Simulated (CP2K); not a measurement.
Band structure of a (101) slab of ZrSiS (cut from a parent of space group no. 129; 12 atoms in the cell).

```
CELL_PARAMETERS angstrom
      3.54400     0.00000     0.00000
      0.00000     8.80017     0.00000
      0.00000     0.00000    16.09210
ATOMIC_POSITIONS crystal
  Zr 0.50000 0.11040 0.44184
  Zr 0.00000 0.57270 0.43277
  Zr 0.50000 0.94822 0.64343
  Zr 0.00000 0.41051 0.63436
  Si 0.00000 0.88209 0.38691
  Si 0.50000 0.80100 0.48770
  Si 0.00000 0.71991 0.58849
  Si 0.50000 0.63882 0.68929
  S  0.50000 0.56540 0.31071
  S  0.00000 0.27988 0.36232
  S  0.50000 0.40321 0.51229
  S  0.00000 0.11770 0.56390
```

Level of theory: PBE, GPW, DZVP-MOLOPT-SR-GTH basis, GTH-PBE potentials (GTH_POTENTIALS) (CP2K).

Settings: CUTOFF = 500 Ry; REL_CUTOFF = 50 Ry; SMEAR/METHOD = GAUSSIAN; SIGMA = 0.1 eV; KPOINTS/SCHEME = MONKHORST-PACK 4 2 1; GAMMA_CENTERED = T; XC_FUNCTIONAL = PBE; Zr/BASIS_SET = DZVP-MOLOPT-SR-GTH-q12; Zr/POTENTIAL = GTH-PBE-q12; Si/BASIS_SET = DZVP-MOLOPT-SR-GTH-q4; Si/POTENTIAL = GTH-PBE-q4; S/BASIS_SET = DZVP-MOLOPT-SR-GTH-q6; S/POTENTIAL = GTH-PBE-q6; METHOD = GPW.

The starting cell comes from a database of published, mostly measured structures (it also holds non-ambient and calculated ones), without a prior relaxation at this level. The slab is cut from that crystal, and its faces are unrelaxed. Spin polarisation is off, though cut faces can carry moments; the slab shows no gap. The two faces of this cut differ, and no dipole correction was used. Values carry the incompleteness of an atom-centred basis.

Levels in eV from the Fermi level, bands 41 to 46:
```
point     41     42     43     44    45    46
-----  -----  -----  -----  -----  ----  ----
Γ      -0.76  -0.57  -0.26   0.13  0.38  0.64
X      -0.74  -0.60  -0.56  -0.25  0.05  0.15
S      -1.30  -0.72  -0.40  -0.18  0.37  0.59
Y      -0.45  -0.45  -0.43  -0.06  0.23  0.30
```

Bands cross the Fermi level along this path, so the cell is metallic at this level.

Higher empty bands are left out: an atom-centred basis made for the valence describes them poorly.
